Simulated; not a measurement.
**InP: element substitutions**

Take InP in the zinc blende structure (space group F-43m, No. 216; a = 5.907 Å) as the base.

Each row replaces one element on all its sites; cell and atoms are relaxed.

Level of theory: r2SCAN, PAW, 500 eV (spin-orbit coupling left out), earlier PAW set.

```csv
change,lattice parameter a,band gap
base,5.907 Å,1.02 eV
In → Cd,5.861 Å,zero
In → B,4.536 Å,1.41 eV
In → Ir,5.219 Å,zero
P → Ga,6.208 Å,zero
```

Stability against distortions was not tested. As relaxed here, CdP, IrP and InGa are hypothetical phases, not in the database extracts checked. All final runs are without spin polarisation. An odd electron count without spin: CdP.
